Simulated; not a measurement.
Consider Hf in the hcp (Mg type) structure (space group P6_3/mmc, No. 194; a = 3.2040 Å, c = 5.0726 Å; relaxed with 0.1 eV smearing). Axes: x lies along a and z along c of the hexagonal cell.

(Cell as relaxed with PBE.)

Levels (PAW): PBE (420 eV, scalar-relativistic without spin-orbit coupling); r2SCAN (500 eV, without spin-orbit coupling).

Each level relaxes its own structure.

```tsv
base	PBE	r2SCAN
volume per atom	22.55 Å³	22.36 Å³
lattice parameter a	3.204 Å	3.198 Å
band gap	zero	zero
```

It is then changed as follows: a pure shear with ε_xz = ε_zx = -0.0150, atoms relaxed at fixed cell.

```json
[
 {"quantity": "energy relative to the base (free energy F)", "PBE": "+3.2 meV/atom", "r2SCAN": "…"},
 {"quantity": "stress (xx, yy, zz, yz, xz, xy; compression positive)", "PBE": "(0.0, -0.1, 0.1, 0.0, 1.5, 0.0) GPa", "r2SCAN": "…"},
 {"quantity": "shortest interatomic distance", "PBE": "3.100 Å", "r2SCAN": "…"},
 {"quantity": "band gap", "PBE": "zero", "r2SCAN": "…"}
]
```

**Question.** Given the PBE results, estimate those of r2SCAN.

**Answer.** 
- energy relative to the base (free energy F), r2SCAN: +3.7 meV/atom
- stress (xx, yy, zz, yz, xz, xy; compression positive), r2SCAN: (0.0, 0.0, 0.1, 0.0, 1.8, 0.0) GPa
- shortest interatomic distance, r2SCAN: 3.089 Å
- band gap, r2SCAN: zero

PBE's energy relative to the base lies 0.5 meV/atom below r2SCAN's; PBE's shortest interatomic distance lies 0.011 Å above r2SCAN's (0.4 %); the two agree on the band gap. Neither level is exact; r2SCAN is the comparison here, not a measurement.

The cells carry an imposed strain or load. No phonon test of stability was made. All final runs are without spin polarisation.
